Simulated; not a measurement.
A run: Mg2Si; r2SCAN, no SOC.

Input:

Input:
```yaml
crystal:
  lattice:
    - [0, 3.1689446202, 3.1689446202]
    - [3.1689446202, 0, 3.1689446202]
    - [3.1689446202, 3.1689446202, 0]
  atoms:
    - { symbol: Si, position: [0, 0, 0] }
    - { symbol: Mg, position: [0.25, 0.25, 0.25] }
    - { symbol: Mg, position: [0.75, 0.75, 0.75] }
basis: { ecutwfc: 500, ecutrho_ratio: 4, xc_grid: 4, fft_grid_basis: typed }
kpoints: { mp_grid: { grid: [9, 9, 9] } }
hamiltonian:
  xc: r2scan
  dispersion: none
  pseudopotentials: { kind: paw }
scf: { occupations: { method: fermi_dirac, width: 0.05 }, convergence: { dr2_threshold: 0.0000000003 } }
output: { forces: true, stress: true }
```

Output (explanatory and most iteration lines left out):

```
Pseudopotential: Si, paw, valence charge 4
Pseudopotential: Mg, paw, valence charge 10
Crystal: 3 atoms, lattice volume = 63.646 Å³
Basis set: ecut = 500 eV, 1639 PW (Γ), exchange–correlation on 144×144×144 points (64 copies of the dense FFT grid, shifted against one another)
Bands: 16, of which v1, the nominal top of the filled ones, is band 12 counted from 1 (11 counted from 0)
Symmetry: 48 space group operations
Space group: Fm-3m (ITA 225), of the structure as read, at distance tolerance 4.0e-5 Å
k-points: 35 of 729
Functional: x = r2scan, c = r2scan; τ floored in thin density (d = 2e-4 eV/Å³)
SCF iter   1: F=—  HF=-4492.468636 eV  |F-HF|=—  |Δ(HF+E_count)|=         —  Δρ=6.88e-3  dr2=2.44e-2  dr2_τ=5.00e-3  ethr=1.77e-3  ⟨swp⟩=5.7  Hψ=3130  notcnv=0
SCF iter   2: F=—  HF=-4492.489512 eV  |F-HF|=—  |Δ(HF+E_count)|=   2.09e-2  Δρ=2.00e-3  dr2=1.59e-3  dr2_τ=6.68e-5  ethr=1.02e-4  ⟨swp⟩=2.3  Hψ=1379  notcnv=0
SCF 1 converged in 7 iterations: F = -4492.489687 eV  dr2 = 3.02e-12
SCF converged after 7 iterations
Free energy (F): -4492.489687 eV
Internal energy: -4492.489622 eV  (E = F + TS)
E sigma→0 (E₀):  -4492.489655 eV
Entropy (-TS):   -0.000065 eV (-0.022 meV/atom)
Fermi energy:    6.122666 eV
--- Forces (eV/Å), atoms counted from 1 ---
  atom   1  Si    -0.00000000     0.00000000     0.00000000
  atom   2  Mg     0.00000000     0.00000000    -0.00000000
  atom   3  Mg    -0.00000000    -0.00000000    -0.00000000
--- Stress (GPa, compression-positive) ---
        0.003903      -0.000000      -0.000000
        0.000000       0.003903      -0.000000
        0.000000      -0.000000       0.003903
  P = ⅓ Tr σ = 0.0039 GPa (0.039 kbar)
```

No phonon test of stability was made. The cell is Mg2Si (space group Fm-3m, No. 225).
